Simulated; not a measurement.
Start of a relaxation of (Sc,Ti)Al3 alloy cell Al6ScTi (Cu3Au (L1_2) type start), prepared with a machine-learned potential:

```xyz
16
Lattice="4.0454 4.0454 4.0440 -4.0454 4.0454 -4.0440 -4.0454 -4.0454 4.0440" Properties=species:S:1:pos:R:3 pbc="T T T"
Sc    -4.0454     0.0000     0.0000
Ti     0.0000     0.0000     0.0000
Ti     0.0000     0.0000     4.0440
Sc     0.0000     4.0454     0.0000
Al    -1.9517     0.0000     2.0220
Al    -2.0937     4.0454    -2.0220
Al    -2.0937     4.0454     2.0220
Al     2.0937     4.0454     2.0220
Al    -4.0454     2.0937     2.0220
Al     0.0000     1.9517     2.0220
Al    -4.0454    -2.0937     2.0220
Al    -4.0454     2.0937    -2.0220
Al    -2.0227     2.0227     0.0000
Al    -2.0227    -2.0227     4.0440
Al     2.0227     2.0227     4.0440
Al    -2.0227     2.0227     4.0440
```

Computed with PBE (plane waves to 420 eV, PAW). No spin–orbit coupling; the runs are not spin-polarised. Its k-point mesh 6×6×6, Fermi–Dirac width 0.05 eV.

Held fixed: nothing of the cell; free forces relaxed under 0.03 eV/Å.

What does it relax into, and how much energy is released?

The energy falls by 0.061 eV, and the end has space group P4/mmm, which the start had and the run cannot lower.

```xyz
16
Lattice="4.0480 4.0480 4.0301 -4.0480 4.0480 -4.0301 -4.0480 -4.0480 4.0301" Properties=species:S:1:pos:R:3 pbc="T T T"
Sc    -4.0480     0.0000     0.0000
Ti     0.0000     0.0000     0.0000
Ti     0.0000     0.0000     4.0301
Sc     0.0000     4.0480     0.0000
Al    -1.9900     0.0000     2.0150
Al    -2.0580     4.0480    -2.0150
Al    -2.0580     4.0480     2.0150
Al     2.0580     4.0480     2.0150
Al    -4.0480     2.0580     2.0150
Al     0.0000     1.9900     2.0150
Al    -4.0480    -2.0580     2.0150
Al    -4.0480     2.0580    -2.0150
Al    -2.0240     2.0240     0.0000
Al    -2.0240    -2.0240     4.0301
Al     2.0240     2.0240     4.0301
Al    -2.0240     2.0240     4.0301
```
